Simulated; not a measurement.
## PtSe2: response to strain

The reference is PtSe$_{2}$ in the CdI2 type structure (space group P-3m1, No. 164; a = 3.735 Å, c = 5.207 Å; layered, stacked along the Cartesian z axis; relaxed with 0.1 eV smearing). Axes: x lies along a and z along c of the hexagonal cell.

Strains are applied to the cell and any free atomic positions relax; under biaxial strain the out-of-plane vector relaxes too.

All numbers come from r2SCAN+rVV10/PAW, no SOC.

Notes on the quantities. pressure: mean of the normal stresses, compression positive.

```csv
change,band gap,pressure,volume per atom
base,zero,0.0 GPa,20.97 Å³
"biaxial strain −3.33 %, plane normal [001], relaxed out of plane",0.51 eV,3.5 GPa,21.47 Å³
"biaxial strain −0.74 %, plane normal [001], relaxed out of plane",zero,0.8 GPa,21.07 Å³
"biaxial strain +0.55 %, plane normal [001], relaxed out of plane",zero,-0.6 GPa,20.93 Å³
"biaxial strain +1.31 %, plane normal [001], relaxed out of plane",zero,-1.5 GPa,20.90 Å³
"biaxial strain +2.21 %, plane normal [001], relaxed out of plane",zero,-2.5 GPa,20.91 Å³
isotropic strain −1.47 %,zero,3.5 GPa,20.06 Å³
isotropic strain +1.21 %,zero,-2.3 GPa,21.74 Å³
uniaxial strain ε_zz = −3.56 %,zero,1.3 GPa,20.23 Å³
uniaxial strain ε_zz = −0.77 %,zero,?,20.81 Å³
```

Question: Complete the table.

Answer: 
- uniaxial strain ε_zz = −0.77 %, pressure: 0.2 GPa

With Pt present, leaving out spin-orbit coupling can change the band edges. Stability against distortions was not tested. All final runs are without spin polarisation. Bulk PtSe2 is a known semimetal, so the zero gap of the unstrained crystal is expected; the size of a gap opened by strain depends on the functional.
